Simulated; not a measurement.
Bond-angle distributions (per cent of the angles at each element, bins of 10°) of a relaxed model of amorphous Ge$_{24}$S$_{48}$ at 2.71 g/cm³. Method: PBE, scalar-relativistic without spin-orbit coupling (plane waves to 420 eV, PAW).

It comes from a melt-quench run on a machine-learned potential (CHGNet), relaxed afterwards by DFT. The hot cell started wider than the set density and was brought back towards it in steps. It is the lowest in DFT energy of 4 quenches. It is a model cell: composition and starting density were chosen by hand, and all elements were melted together. No dispersion term was used. Its density started from a set value of 2.71 and ended at 2.71 g/cm³. Cooling (nominally 86 K/ps over its main leg) ran many orders faster than in experiment, which tends to leave more defects and strain. Values belong to this one cell and scatter from quench to quench. The volume was held where the preparation left it, at a PBE pressure of 0.7 GPa. Stress components on the final sampling reach 0.9 GPa. Cycles of charging lowered its energy after that relaxation.

Bonds are counted up to Ge-Ge 2.85 Å, Ge-S 2.76 Å, S-S 2.39 Å.

```json
[
 {"angle (°)": "50-60", "at Ge": "0", "at S": "0"},
 {"angle (°)": "60-70", "at Ge": "0", "at S": "0"},
 {"angle (°)": "70-80", "at Ge": "0", "at S": "5"},
 {"angle (°)": "80-90", "at Ge": "9", "at S": "25"},
 {"angle (°)": "90-100", "at Ge": "19", "at S": "27"},
 {"angle (°)": "100-110", "at Ge": "33", "at S": "28"},
 {"angle (°)": "110-120", "at Ge": "33", "at S": "12"},
 {"angle (°)": "120-130", "at Ge": "5", "at S": "3"},
 {"angle (°)": "130-140", "at Ge": "1", "at S": "0"},
 {"angle (°)": "140-150", "at Ge": "0", "at S": "0"},
 {"angle (°)": "150-160", "at Ge": "0", "at S": "0"},
 {"angle (°)": "160-170", "at Ge": "0", "at S": "0"},
 {"angle (°)": "170-180", "at Ge": "0", "at S": "0"}
]
```

They go with these counts of neighbours within the cut-offs, cation contacts included: Ge mean 3.7, most often 4; S mean 2.1, most often 2.
